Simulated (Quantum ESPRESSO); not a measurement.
A working Quantum ESPRESSO input for AuAl2 (P1, 3 atoms in the cell) (DFT, PBE, plane waves, GBRV 1.5 ultrasoft (PBE) pseudopotentials):

```fortran
&control
   calculation = 'scf'
   prefix = 'scf'
   outdir = './tmp'
   pseudo_dir = './'
   tprnfor = .true.
   tstress = .true.
/
&system
   ibrav = 0
   nat = 3
   ntyp = 2
   ecutwfc = 40
   ecutrho = 320
   occupations = 'smearing'
   smearing = 'fermi-dirac'
   degauss = 0.0073499
/
&electrons
   conv_thr = 1.0e-11
   mixing_beta = 0.7
/
ATOMIC_SPECIES
Al    26.9815  al_pbe_v1.uspp.F.UPF
Au   196.9666  au_pbe_v1.uspp.F.UPF
CELL_PARAMETERS angstrom
   0.000000000     3.000000000     3.000000000
   3.000000000     0.000000000     3.000000000
   3.000000000     3.000000000     0.000000000
ATOMIC_POSITIONS crystal
Al    0.240110000    0.259826000    0.237939000
Al    0.749501000    0.778391000    0.723101000
Au    0.010390000   -0.038218000    0.038960000
K_POINTS automatic
9 9 9  0 0 0
```

The run converged in 17 iterations: free energy E − TS -1748.0030 eV; Fermi level (on the code's own zero) 9.70 eV; pressure 6.26 GPa; largest force (vector length) 2.310 eV/Å. Each of these slips is then made, one at a time:

(1)
```diff
-CELL_PARAMETERS angstrom
-   0.000000000     3.000000000     3.000000000
-   3.000000000     0.000000000     3.000000000
-   3.000000000     3.000000000     0.000000000
```

(2)
```diff
-   nat = 3
+   nat = 4
```

### Question
What happens in each case?

### Answer

(1) No cell vectors for a free lattice. The program stopped before any SCF iteration.
```
Error in routine cell_base_init (1):
ibrav=0: must read cell parameters
```

(2) An atom count that does not match the list of atoms. The program stopped before any SCF iteration.
```
Error in routine read_cards (4):
wrong number of columns in ATOMIC_POSITIONS
```

The starting cell has typed, rounded lattice constants, without a prior relaxation at this level. Its atoms were displaced at random from the sites of space group no. 225. In the base run, with a pressure of about 6 GPa the cell is away from its equilibrium volume at this level. In the base run, forces exceed 1 eV/Å.

Left out of this page: 4 runs of the series outside the window shown, repeating another row's setting, or not comparable.
